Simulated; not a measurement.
# Defect calculation: Au on the W site in bcc W

Computed with PBE, PAW (plane waves to 420 eV). Details: 54-site cell; 4×4×4 shifted k-points; start: the W site; no spin–orbit coupling; finite-size errors of tenths of an eV; the relaxation kept the symmetry of the starting site.

Neighbours after relaxation, in Å: of the Au atom: W 2.81, W 2.81, W 2.81, W 2.81, W 2.81, W 2.81, W 2.81, W 2.81 (the whole first shell).

Formation energies E_f are those of the neutral cell. Chemical conditions: host crystal and elements as references (Δμ(W) = 0.00 eV, Δμ(Au) = 0.00 eV; Au taken from its element, since no compound that bounds it was computed at this level; only phases computed here count, gases as isolated molecules at 0 K). Reference phases: Au: fcc Au, W: bcc W.

```
charge         moment (μB)  point group  largest move off a lattice site (Å)  E_f, host crystal and elements as references (eV)
------  ------------------  -----------  -----------------------------------  -------------------------------------------------
0       not spin-polarised           Oh                                 0.05                                               1.82
```

Point groups are those of the whole cell at tolerances of 0.03 and 0.1 Å ("near" where only the looser one holds); none is given for unsettled states.

All states together cost around 11 core-minutes (rough).
